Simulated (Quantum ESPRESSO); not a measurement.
Worked example: self-consistent single point of MoSi₂ (I4mm, 3 atoms in the cell) in Quantum ESPRESSO.

Level of theory: PBE, GBRV 1.5 ultrasoft (PBE) pseudopotentials (plane waves; Quantum ESPRESSO 7.5).

```xyz
3
Lattice="1.5970 -1.5970 3.9054 1.5970 1.5970 3.9054 -1.5970 -1.5970 3.9054" Properties=species:S:1:pos:R:3 pbc="T T T"
Si     0.0000     0.0000     5.2441
Si     0.0000     0.0000     2.6166
Mo     0.0000     0.0000     0.0000
```

Reference input (self-consistent single point, DFT, PBE, plane waves, GBRV 1.5 ultrasoft (PBE) pseudopotentials): ecutwfc = 40 Ry; ecutrho = 320 Ry; occupations = smearing; smearing = gaussian; degauss = 0.0073499 Ry; potentials = {Si: si_pbe_v1.uspp.F.UPF, Mo: mo_pbe_v1.uspp.F.UPF}; K_POINTS = automatic 7 7 7 0 0 0; conv_thr = 1e-11 Ry; mixing_beta = 0.7. This run's input differs from it in these lines:

```diff
@@ -17,4 +17,4 @@
     occupations = 'smearing',
-    smearing = 'gaussian',
-    degauss = 0.0073499,
+    smearing = 'marzari-vanderbilt',
+    degauss = 0.000734986,
 /
@@ -32,3 +32,3 @@
 K_POINTS {automatic}
-7 7 7  0 0 0
+12 12 12  0 0 0
```

The program printed (abridged):

```
     Self-consistent Calculation

     iteration #  1     ecut=    40.00 Ry     beta= 0.70

     Threshold (ethr) on eigenvalues was too large:
     Diagonalizing with lowered threshold

     total energy              =    -158.62215161 Ry
     estimated scf accuracy    <       0.06013439 Ry

     iteration #  2     ecut=    40.00 Ry     beta= 0.70

     total energy              =    -158.61751222 Ry
     estimated scf accuracy    <       0.08610112 Ry

     iteration #  3     ecut=    40.00 Ry     beta= 0.70

     total energy              =    -158.63791906 Ry
     estimated scf accuracy    <       0.00660727 Ry

   [... 6 blocks of this kind left out ...]

     iteration # 10     ecut=    40.00 Ry     beta= 0.70

     total energy              =    -158.63892626 Ry
     estimated scf accuracy    <          1.4E-11 Ry

     iteration # 11     ecut=    40.00 Ry     beta= 0.70
     End of self-consistent calculation

     Number of k-points >= 100: set verbosity='high' to print the bands.

     the Fermi energy is    16.3096 ev

!    total energy              =    -158.63892626 Ry
     estimated scf accuracy    <          9.2E-12 Ry
     smearing contrib. (-TS)   =      -0.00000102 Ry
     internal energy E=F+TS    =    -158.63892525 Ry

     convergence has been achieved in  11 iterations

     Forces acting on atoms (cartesian axes, Ry/au):

     atom    1 type  1   force =     0.00000000   -0.00000000   -0.02425022
     atom    2 type  1   force =     0.00000000   -0.00000000    0.01054716
     atom    3 type  2   force =     0.00000000   -0.00000000    0.01370306

     Total force =     0.029784     Total SCF correction =     0.000005

          total   stress  (Ry/bohr**3)                   (kbar)     P=       42.91
   0.00026928   0.00000000   0.00000000           39.61        0.00        0.00
   0.00000000   0.00026928   0.00000000            0.00       39.61        0.00
   0.00000000   0.00000000   0.00033652            0.00        0.00       49.50

   JOB DONE.
```

The run converged in 11 iterations. Against the reference run the free energy rises by 1.0 meV/atom, the pressure hardly changes (4.28 to 4.29 GPa) and the largest force goes from 0.645 to 0.623 eV/Å.

The starting cell has typed, rounded lattice constants, without a prior relaxation at this level. Its lattice was rescaled by up to half a per cent. One atom was moved a little off its site on purpose. Spin polarisation is off. With a pressure of about 4 GPa the cell is away from its equilibrium volume at this level.

Cost on one core of a shared machine: roughly 90 s.
